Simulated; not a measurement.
# Element substitutions in Nb3Al

The parent structure is Nb3Al in the A15 (Cr3Si type) structure (space group Pm-3n, No. 223; a = 5.1435 Å; a cell from a computed database, its experimental status unchecked).

Each row replaces one element on all its sites; cell and atoms are relaxed.

Level of theory: PBEsol, PAW, cutoff 420 eV, no SOC.

```json
[
 {"change": "base", "density": "7.46 g/cm³", "shortest interatomic distance": "2.572 Å"},
 {"change": "Nb → V", "density": "5.56 g/cm³", "shortest interatomic distance": "2.376 Å"},
 {"change": "Nb → Ni", "density": "7.52 g/cm³", "shortest interatomic distance": "2.238 Å"},
 {"change": "Al → Cd", "density": "9.06 g/cm³", "shortest interatomic distance": "2.617 Å"}
]
```

The magnetic state is the one reached from the starting moments; the real material's order can differ, and small cells can't hold many antiferromagnetic ones. Stability against distortions was not tested. As relaxed here, AlNi3 and Nb3Cd are hypothetical phases, not in the database extracts checked. Starting moments died away, wholly or in part, for Nb → V and Nb → Ni; another magnetic solution may exist. Spin-polarised in the final run: AlV3; the other runs are not. Nb3Al and Nb3Cd have a high density of states at the Fermi level and may be magnetic at this level.
